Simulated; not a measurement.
**A computed series for SiO2: pressure series**

The parent structure is SiO2 (space group P6_222, No. 180; a = 5.059 Å, c = 5.541 Å).

Cell and atoms are relaxed at each pressure.

Computed with r2SCAN, no SOC.

| pressure (GPa) | volume per atom (Å³/atom) |
|---|---|
| -2 | 13.838 |
| -1 | ? |
| 0 | 13.648 |
| 0.9 | 13.563 |
| 2.1 | 13.454 |
| 22.5 | 11.857 |
| 30 | 11.265 |

Fit the third-order Birch–Murnaghan form P(V) = (3B₀/2)[(V₀/V)^(7/3) − (V₀/V)^(5/3)]·[1 + (3/4)(B₀′ − 4)((V₀/V)^(2/3) − 1)] (squares taken in P) to the rows shown and predict the withheld row.

Least squares on the printed values gives V₀ = 13.647 Å³/atom, B₀ = 156 GPa, B₀′ = 0.9; this predicts 13.735 Å³/atom, and the run gives 13.743 Å³/atom, 0.008 higher.

Load acts through the strain it causes; cell and atoms are relaxed under it. No phonon test of stability was made. Competing high-pressure phases were not computed.
